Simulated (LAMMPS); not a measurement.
Consider 360 Ag atoms arriving one at a time, 3 ps apart with 0.2 eV each, on 984 Å² of the (001) face of Pd (fcc) held at 730 K in molecular dynamics.

All values are model results, not measurements: classical MD, pair style eam, the elements' _u3.eam files (universal-3 set of Foiles, Baskes and Daw); code LAMMPS.

Q: Predict the mean coordination inside the film, the crystalline share of the atoms inside the film, the share of arrivals that stuck.

A: mean coordination inside the film: 11.8; crystalline share of the atoms inside the film: 1.0; share of arrivals that stuck: 360 of 360.

Caution: growth rates of MD are many orders above those of real deposition.
